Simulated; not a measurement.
The starting structures come from a database of crystals and need not be the phases stable at ambient conditions.

 Where the default PAW files enter, the runs use the earlier of the program's two default sets.

Evanescent states of Ca(ZnAs)2 (P-3m1, not sure to be the ambient phase, 5 atoms a cell, 20.9 Å³ an atom, -2 GPa at this level) along the normal of (001)

These are PBEsol (plane waves, PAW) values and carry that method's errors.

The gap is the functional's own, uncorrected, and κ follows it; spin-orbit coupling is left out. Mid-gap values are interpolated between the computed energies.

Energies count from the valence-band top; κ is the least over a 12×12 mesh across the current.

| E (eV) | κ (1/Å) | where |
|---|---|---|
| 0.03 | 0.041 | Γ |
| 0.07 | 0.047 | Γ |
| 0.12 | [?] | Γ |
| 0.17 | [?] | Γ |
| 0.23 | [?] | Γ |
| 0.28 | [?] | Γ |
| 0.33 | 0.062 | Γ |
| 0.38 | 0.063 | Γ |

Problem. Some entries are withheld; supply them.

Solution. 
- 0.12, κ (1/Å): 0.052
- 0.17, κ (1/Å): 0.056
- 0.23, κ (1/Å): 0.059
- 0.28, κ (1/Å): 0.061
